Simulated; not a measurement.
Effect of uniaxial strain ε_zz = −1.00 % on MgTe

Consider MgTe in the zinc blende structure (space group F-43m, No. 216; a = 6.3681 Å). Axes: x, y, z lie along the cube axes.

One thing is altered: uniaxial strain ε_zz = −1.00 %, all other strain components held at zero; the atoms relax in the strained cell.

Calculations: LDA, no spin-orbit coupling. Γ-centred 9×9×9 mesh, Fermi–Dirac width 0.05 eV.

The space group goes from F-43m (No. 216) to I-4m2 (No. 119) and the shortest interatomic distance falls by 0.009 Å, from 2.757 Å to 2.748 Å. The energy rises by 0.5 meV/atom and the pressure (mean of the normal stresses, compression positive) rises by 0.396 GPa to 0.40 GPa. The band gap rises by 0.03 eV, from 2.38 eV to 2.41 eV and the gap character stays direct at Γ. The electron mass stays 0.16 mₑ (at Γ) and the hole mass is 0.19 mₑ along z, 0.84 mₑ across (at Γ). The valence-band top at Γ (three highest levels, from the VBM) becomes 0.00, -0.03, -0.03 eV (base: 0.00, 0.00, 0.00 eV) and the stress (xx, yy, zz, yz, xz, xy; compression positive) amounts to (0.36, 0.36, 0.49, 0.00, 0.00, 0.00) GPa.

Spin-orbit coupling, missing from the scalar runs, can matter with Te. Effective masses come from finite differences of ±0.01 Å⁻¹. Stability against distortions was not tested. Labels are those of the standard path for the cell's own space group.
